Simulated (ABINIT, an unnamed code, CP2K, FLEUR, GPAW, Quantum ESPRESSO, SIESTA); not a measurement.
Code comparison for YBrO (P4/nmm, 6 atoms in the cell)

Self-consistent single point.

```yaml
crystal:
  lattice:
    - [3.81821, 0.00000, 0.00000]
    - [0.00000, 3.81821, 0.00000]
    - [0.00000, 0.00000, 8.59219]
  atoms:
    - { symbol: Y, position: [0.00000, 0.50000, 0.13019] }
    - { symbol: Y, position: [0.50000, 0.00000, 0.86981] }
    - { symbol: Br, position: [0.00000, 0.50000, 0.67878] }
    - { symbol: Br, position: [0.50000, 0.00000, 0.32122] }
    - { symbol: O, position: [0.00000, 0.00000, 0.00000] }
    - { symbol: O, position: [0.50000, 0.50000, 0.00000] }
```

All programs got the same cell, k-point mesh and kind of occupations (in the unnamed code's words: kpoints.mp_grid.grid = 7 7 3; scf.occupations.method = fermi_dirac; scf.occupations.width = 0.05 eV); potentials, basis and cutoffs are each program's usual ones.

```tsv
code	model	pressure (GPa)	largest force (eV/Å)	gap on the mesh (eV)	k-points	cutoff
FLEUR	PBEsol, all-electron FLAPW (FLEUR), scalar-relativistic valence	–	0.052	4.479	20	Kmax 4.4 1/bohr
ABINIT	PBEsol, norm-conserving pseudopotentials (PseudoDojo nc-sr-04 PBEsol standard)	-0.72	0.022	4.445	20	42 Ha
unnamed code	PBEsol, PAW files made with PBE	-0.73	0.028	4.444	20	default
Quantum ESPRESSO	PBEsol, PseudoDojo standard norm-conserving (PBESOL) pseudopotentials	-0.71	0.022	4.445	20	85 Ry
GPAW	PBEsol, GPAW PAW datasets PBEsol (made by gpaw-setup)	–	0.064	4.447	20	900 eV
SIESTA	GGA PBEsol, numerical atomic orbitals DZP, PseudoDojo PBEsol standard norm-conserving potentials (rewritten from UPF to PSML)	-1.67	0.285	4.409	74	grid 400 Ry
CP2K	PBEsol, GPW, DZVP-MOLOPT-SR-GTH basis, GTH-PBE potentials (GTH_POTENTIALS)	-0.04	0.162	4.472	74	grid 500 Ry
```

Size of the force on each atom (eV/Å): Sizes of forces hide their directions.

| code | Y1 | Y2 | Br3 | Br4 | O5 | O6 |
|---|---|---|---|---|---|---|
| FLEUR | 0.052 | 0.052 | 0.024 | 0.024 | 0.000 | 0.000 |
| ABINIT | 0.011 | 0.011 | 0.022 | 0.022 | 0.000 | 0.000 |
| unnamed code | 0.028 | 0.028 | 0.019 | 0.019 | 0.000 | 0.000 |
| Quantum ESPRESSO | 0.011 | 0.011 | 0.022 | 0.022 | 0.000 | 0.000 |
| GPAW | 0.064 | 0.064 | 0.026 | 0.026 | 0.000 | 0.000 |
| SIESTA | 0.285 | 0.285 | 0.015 | 0.015 | 0.000 | 0.000 |
| CP2K | 0.162 | 0.162 | 0.051 | 0.051 | 0.000 | 0.000 |

A dash marks a value that a program does not give, or that is left out as unsure.

Gaps are read on the mesh.

The spread over the programs that give each value: pressure within 1.63 GPa; largest force within 0.263 eV/Å; gap on the mesh within 0.070 eV.

The starting cell comes from a database of computed structures (which also holds hypothetical and non-ambient phases and stackings), without a prior relaxation at this level. Its lattice was rescaled by a random factor within 2.5 % of one.

Problem. Why do the programs differ, and what cannot be compared?

Solution. Differences of this kind can come from the potentials, where these differ, and from what each basis and cutoff leave unconverged. The zero of total energies and Fermi levels follows the potentials and each program's conventions, so they are not compared here. SIESTA and CP2K use small atom-centred bases, whose incompleteness enters pressures, forces and empty levels differently from a plane-wave cutoff. FLEUR treats all electrons, but the usual bases taken here (sphere radii, linearisation, local orbitals, empty states) were not tested for convergence, so the values are no reference for the others. The unnamed code's pressure is given at a fixed set of plane waves, as the other plane-wave codes print theirs; with its correction for the finite basis it is -0.61 GPa. The pressure of GPAW is left out: its cutoff lies under the one at which its stress was checked. The programs reduce the same mesh by symmetry to different extents, which changes the work and not the result. In the force vectors, SIESTA (by 0.274) and CP2K (by 0.150) lie more than 0.08 eV/Å from the median of the plane-wave programs.

Left out of this page: Elk (stopped by limits of time or memory).

The unnamed code is a first-principles code.

Keys are those of the unnamed code.
